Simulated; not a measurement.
## BaPbO₃ (space group Imma, No. 74)

Space group Imma (No. 74); a = 6.022 Å, b = 8.514 Å, c = 6.112 Å, α = 90.00°, β = 90.00°, γ = 90.00°

```tsv
atom	site	symmetry	x	y	z
Ba	4e	mm2	0.0000	0.2500	0.0070
Pb	4b	2/m..	0.0000	0.0000	0.5000
O	8g	.2.	0.2500	0.0427	0.2500
O	4e	mm2	0.0000	0.2500	0.5739
```
(The calculation used a cell of 10 atoms; values per cell refer to that cell.)

Method: plane-wave PAW DFT at the PBEsol level (unnamed code 420 eV), no SOC. Γ-centred 8×8×8 mesh, Fermi–Dirac width 0.05 eV.

| Quantity | Value |
|---|---|
| Volume per atom | 15.67 Å³ |
| Density | 8.32 g/cm³ |
| Band gap | 0.27 eV, indirect, R → Γ |
| Electron mass | 0.51 mₑ along a, 0.81 mₑ along b, 0.45 mₑ along c |
| Lowest conduction-band minima above the VBM | Γ 0.27 eV |
| Total energy | -3860.258 eV/atom (σ→0; compares only within this code and set-up) |

With Pb present, leaving out spin-orbit coupling can change the band edges. Masses are band curvatures over ±0.01 Å⁻¹ around the edge. Stability against distortions was not tested. The zero or small gap of BaPbO3 can change with the level of theory.
